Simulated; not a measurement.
An H-capped diamond nanowire along [110], 8 atoms a period besides the caps, stretched and compressed along its axis from its relaxed period of 2.540 Å, atoms relaxed at each length.

These are PBE (plane waves to 420 eV, PAW) values and carry that method's errors. Mesh 1×1×12. No spin polarisation. It repeats along c; a and b span vacuum. An idealised model, cut from the bulk lattice. It keeps the symmetry and period of its start, so it need not be a minimum against all distortions. Buckling under compression is shut out by symmetry and the short period. Energies are free energies at a Fermi–Dirac width of 0.02 eV, from the unstrained cell.

```
strain (%)  energy (meV a period)  axial force (nN)  PBE gap (eV)
----------  ---------------------  ----------------  ------------
-3.0                            …                 …             …
-1.5                          +39             -3.39          4.12
0.0                             0              0.00          4.27
+1.5                          +37             +3.09          4.41
+3.0                         +144             +5.88          4.52
+6.0                            …                 …             …
```

Task: Some entries are withheld; supply them.

Result: 
- +6.0, energy (meV a period): +542
- +6.0, axial force (nN): +10.66
- +6.0, PBE gap (eV): 4.68
- -3.0, energy (meV a period): +163
- -3.0, axial force (nN): -7.12
- -3.0, PBE gap (eV): 3.93
